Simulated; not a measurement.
Consider ZnSe in the zinc blende structure (space group F-43m, No. 216; a = 5.733 Å). Axes: x, y, z lie along the cube axes.

Level of theory: PBE (PAW; 420 eV plane waves; without spin-orbit coupling), earlier PAW set.

One thing is altered: tensor shear ε_xy = −2.47 % (engineering shear γ = -0.0494); the atoms relax in the strained cell.

**Question.** Predict the stress tensor and what it implies for the stiffness.

**Answer.** Stress of the strained cell less that of the base (GPa, compression positive):
```
   0.06    1.84    0.00
   1.84    0.06    0.00
   0.00    0.00   -0.01
```

Then −Δσ/γ with γ = 2ε = -0.0494 gives secant stiffness values (nonlinear terms included at this strain): C66 ≈ 37 GPa.

As a check, the harmonic strain energy −½ V₀ Δσ:ε is 6.7 meV/atom; the computed energy rise is 6.7 meV/atom.

No phonon test of stability was made.
